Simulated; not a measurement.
Step 2 of the relaxation of Ni on the Zn site in zinc-blende ZnSe, charge +1: positions (Å) and forces (eV/Å). All values below come from PBE, PAW (plane waves to 420 eV). 2×2×2 shifted k-points, spin-polarised from a moment of 3 μB. The relaxation began from the geometry relaxed at the charge before, with small random moves. Other starts of this defect can end lower.

```
64
Lattice="11.4690 0.0000 0.0000 0.0000 0.0000 -11.4690 0.0000 11.4690 0.0000" Properties=species:S:1:pos:R:3:forces:R:3 pbc="T T T"
Ni    -0.0052    -0.0148     0.0242    0.0582    0.0806   -0.1207
Zn     0.0093     2.8560    -2.8555    0.0829    0.0500   -0.0520
Zn     2.8552     2.8539    -0.0045    0.0802    0.1008   -0.1208
Zn     2.8434    -0.0050    -2.8543    0.1211    0.1643   -0.1008
Se     1.4359     4.3078    -1.4356   -0.0161   -0.0597    0.0195
Se     1.4356     1.4359    -4.3073   -0.0255   -0.0233    0.0652
Se     4.2984     1.4347    -1.4379   -0.0561   -0.0283    0.0167
Se     4.3062     4.3052    -4.3056   -0.0064   -0.0032    0.0104
Zn    -0.0010     5.7380    -0.0083    0.0050    0.0121    0.0062
Zn     0.0001     8.6201    -2.8611   -0.0945   -0.0428   -0.0510
Zn     2.8524     8.6003    -0.0061    0.0723    0.0090    0.0928
Zn     2.8752     5.7369    -2.8735   -0.0003    0.0078   -0.0116
Se     1.3917    10.0957    -1.3908   -0.1563   -0.0144    0.1667
Se     1.4345     7.1826    -4.2955    0.0109    0.0015    0.0145
Se     4.2987     7.1791    -1.4373   -0.0042    0.0077   -0.0131
Se     4.2895    10.0428    -4.2953   -0.0082   -0.0184    0.0115
Zn    -0.0029     0.0051    -5.7329    0.0016    0.0068   -0.0124
Zn     0.0142     2.8527    -8.6291   -0.1442    0.1120    0.1070
Zn     2.8692     2.8748    -5.7354    0.0162    0.0117   -0.0178
Zn     2.8595    -0.0071    -8.6055    0.0574   -0.0325    0.0137
Se     1.4321     4.2978    -7.1806    0.0173   -0.0133   -0.0099
Se     1.3881     1.3971   -10.0890   -0.0463   -0.2029   -0.0492
Se     4.2972     1.4383    -7.1765   -0.0207   -0.0028   -0.0223
Se     4.2929     4.2950   -10.0411   -0.0031   -0.0068    0.0021
Zn     0.0024     5.7365    -5.7324   -0.0012   -0.0075   -0.0025
Zn    -0.0082     8.6176    -8.6157    0.1191   -0.0760    0.0646
Zn     2.8671     8.6075    -5.7424    0.0031   -0.0080   -0.0021
Zn     2.8691     5.7411    -8.6074    0.0040   -0.0071    0.0171
Se     1.4260    10.0444    -7.1746   -0.0208   -0.0194   -0.0136
Se     1.4288     7.1736   -10.0404   -0.0301    0.0273   -0.0041
Se     4.3022     7.1716    -7.1708   -0.0154    0.0190   -0.0185
Se     4.2982    10.0430   -10.0452   -0.0676   -0.0046   -0.0208
Zn     5.7312     0.0077    -0.0037    0.0047   -0.0028   -0.0036
Zn     5.7326     2.8715    -2.8637    0.0135    0.0154   -0.0329
Zn     8.6195     2.8704     0.0165   -0.0483    0.0089    0.0265
Zn     8.6086     0.0042    -2.8375   -0.0203   -0.0856   -0.1134
Se     7.1832     4.2952    -1.4357    0.0036   -0.0103    0.0228
Se     7.1804     1.4383    -4.2899    0.0044   -0.0156    0.0216
Se    10.0958     1.3801    -1.3761    0.0433   -0.0349    0.1092
Se    10.0392     4.2909    -4.2921    0.0060    0.0004    0.0135
Zn     5.7406     5.7379    -0.0019   -0.0107   -0.0151   -0.0147
Zn     5.7398     8.6092    -2.8770   -0.0152   -0.0269   -0.0051
Zn     8.6152     8.6230     0.0043   -0.1041   -0.1131   -0.1517
Zn     8.6065     5.7395    -2.8700   -0.0081    0.0048   -0.0076
Se     7.1653    10.0397    -1.4323    0.0383    0.0104    0.0426
Se     7.1705     7.1694    -4.3040    0.0086    0.0184   -0.0025
Se    10.0381     7.1785    -1.4332    0.0106    0.0380    0.0086
Se    10.0346    10.0452    -4.3024    0.0086    0.0282    0.0789
Zn     5.7347     0.0059    -5.7300    0.0111    0.0100   -0.0091
Zn     5.7410     2.8722    -8.6073   -0.0180    0.0102    0.0222
Zn     8.6057     2.8662    -5.7363   -0.0112    0.0204   -0.0113
Zn     8.6111     0.0099    -8.6043   -0.0670    0.0850    0.0371
Se     7.1692     4.3035    -7.1677    0.0217   -0.0099   -0.0198
Se     7.1694     1.4348   -10.0408    0.0539   -0.0193   -0.0082
Se    10.0445     1.4387    -7.1764    0.0099   -0.0130   -0.0288
Se    10.0402     4.3124   -10.0341    0.0436   -0.0545   -0.0125
Zn     5.7371     5.7404    -5.7424    0.0012   -0.0048    0.0202
Zn     5.7253     8.6117    -8.6081    0.0210   -0.0187    0.0164
Zn     8.6045     8.6092    -5.7343   -0.0212   -0.0235    0.0014
Zn     8.6005     5.7398    -8.6015   -0.0248    0.0060    0.0189
Se     7.1740    10.0396    -7.1761    0.0047    0.0002   -0.0114
Se     7.1737     7.1821   -10.0393    0.0244    0.0150    0.0278
Se    10.0371     7.1774    -7.1735   -0.0069    0.0229   -0.0172
Se    10.0717    10.0787   -10.0853    0.0905    0.1140    0.0176
```

The cell's energy here lies 0.030 eV above the relaxed end, reached after 4 steps.
